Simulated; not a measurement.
# InP, response to strain

The parent structure is InP in the zinc blende structure (space group F-43m, No. 216).

```
CELL_PARAMETERS angstrom
      0.00000     2.97976     2.97976
      2.97976     0.00000     2.97976
      2.97976     2.97976     0.00000
ATOMIC_POSITIONS crystal
  In 0.00000 0.00000 0.00000
  P  0.25000 0.25000 0.25000
```

Cartesian axes are those of the cell as printed.

Strains are applied to the cell and any free atomic positions relax.

All numbers come from PBE, PAW, 420 eV (no spin-orbit coupling).

Notes on the quantities. pressure: mean of the normal stresses, compression positive; energy relative to the base: free energy F.

```
case                            volume per atom  band gap   pressure  energy relative to the base
------------------------------  ---------------  --------  ---------  ---------------------------
base                                   26.46 Å³   0.44 eV   0.00 GPa                   0 meV/atom
uniaxial strain ε_zz = −3.00 %         25.66 Å³   0.52 eV   1.92 GPa                +6.6 meV/atom
uniaxial strain ε_zz = −2.50 %         25.80 Å³   0.50 eV   1.58 GPa                +4.6 meV/atom
uniaxial strain ε_zz = −1.50 %         26.06 Å³   0.48 eV   0.92 GPa                +1.6 meV/atom
uniaxial strain ε_zz = −1.00 %         26.19 Å³   0.47 eV   0.61 GPa                +0.7 meV/atom
uniaxial strain ε_zz = −0.50 %         26.32 Å³   0.45 eV   0.30 GPa                +0.2 meV/atom
uniaxial strain ε_zz = +0.50 %         26.59 Å³   0.41 eV  -0.30 GPa                +0.2 meV/atom
uniaxial strain ε_zz = +1.50 %         26.85 Å³   0.34 eV  -0.86 GPa                +1.6 meV/atom
uniaxial strain ε_zz = +2.00 %         26.99 Å³   0.30 eV  -1.13 GPa                +2.8 meV/atom
uniaxial strain ε_zz = +2.50 %         27.12 Å³         ?          ?                            ?
```

Problem. Fill in the withheld entries from the trend.

Solution. 
- uniaxial strain ε_zz = +2.50 %, band gap: 0.27 eV
- uniaxial strain ε_zz = +2.50 %, pressure: -1.40 GPa
- uniaxial strain ε_zz = +2.50 %, energy relative to the base: +4.4 meV/atom

No phonon test of stability was made. The zero or small gap of InP under uniaxial strain ε_zz = +2.50 % can change with the level of theory.
